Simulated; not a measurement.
Start of a relaxation of ZnO-ML on WSSe (WSSe trigonal-prismatic (1H); facing Zn atop Se, held by symmetry; ZnO-ML a predicted or substrate-bound sheet, here free; layers strained to one cell):

```xyz
5
Lattice="3.2215 0.0000 0.0000 -1.6107 2.7899 0.0000 0.0000 0.0000 24.6000" Properties=species:S:1:pos:R:3 pbc="T T T"
S      1.6107     0.9300     9.0000
W      0.0000     1.8599    10.5300
Se     1.6107     0.9300    12.2500
Zn     1.6107     0.9300    15.6000
O      0.0000     0.0000    15.6000
```

Calculation: PBE+D3(BJ) (plane waves to 420 eV, PAW). Spin–orbit coupling is left out. Its k-point mesh 12×12×1, Fermi–Dirac width 0.01 eV. A dipole correction is on.

Held fixed: the whole cell; free forces relaxed under 0.012 eV/Å.

### Question
What does it relax into, and how much energy is released?

### Answer
The energy falls by 0.016 eV, and the end has space group P3m1, which the start had and the run cannot lower; the largest move of an atom within the cell is 0.163 Å (Zn4).

```xyz
5
Lattice="3.2215 0.0000 0.0000 -1.6107 2.7899 0.0000 0.0000 0.0000 24.6000" Properties=species:S:1:pos:R:3 pbc="T T T"
S      1.6107     0.9300     9.0920
W      0.0000     1.8599    10.6355
Se     1.6107     0.9300    12.3483
Zn     1.6107     0.9300    15.4365
O      0.0000     0.0000    15.4676
```
